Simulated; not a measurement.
The starting structures come from a database of crystals and need not be the phases stable at ambient conditions.

By PBEsol, the system below comes out a metal.

The ballistic (Sharvin) conductance counts the channels at the Fermi level: G/A = (e²/h) × channels of both spins per area.

Data:

```
CELL_PARAMETERS angstrom
      3.43978     0.00000     0.00000
      0.00000     4.86458     0.00000
      0.00000     2.43229     2.43229
ATOMIC_POSITIONS crystal
  Li 0.00000 0.00000 0.00000
  Tl 0.50000 0.50000 0.00000
```

Space group of this cell: Pm-3m, CsCl type. The cell is taken as given; by PBEsol its mean pressure is -0.6 GPa.

The current flows along the normal of the first two printed cell vectors, the (110) plane of the conventional cell. No spin-orbit coupling; the value is a mean over 0.1 eV about the Fermi level.

Q: Compute, with PBEsol, the ballistic conductance per area.

A: 0.88 × 10¹⁵ S/m² for both spins.
